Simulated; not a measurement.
Consider BaTe in the rock salt structure (space group Fm-3m, No. 225; a = 6.9414 Å). Axes: x, y, z lie along the cube axes.

Method: DFT with PBEsol, PAW potentials and a 420 eV plane-wave cutoff, scalar-relativistic without spin-orbit coupling.

Before the change:

The valley order is X along ⟨100⟩ 1.46 eV; a point along ⟨111⟩, about 0.2 Å⁻¹ from Γ 2.93 eV.

Perturbation: compressive biaxial strain of 1.67 % in the plane normal to [111], as in epitaxy on a mismatched substrate; the out-of-plane cell vector and the atoms relax.

What happens to the out-of-plane strain and valley order?

The out-of-plane strain is +1.74 %; the valley order (the lowest conduction-band minima on the path, energy above the VBM, named in the base's zone) changes from X along ⟨100⟩ 1.46 eV; a point along ⟨111⟩, about 0.2 Å⁻¹ from Γ 2.93 eV to X along [010] 1.38 eV; Γ 2.67 eV.

Spin-orbit coupling, missing from the scalar runs, can matter with Te. The levels and masses belong to the bands next to the band gap. No phonon test of stability was made.
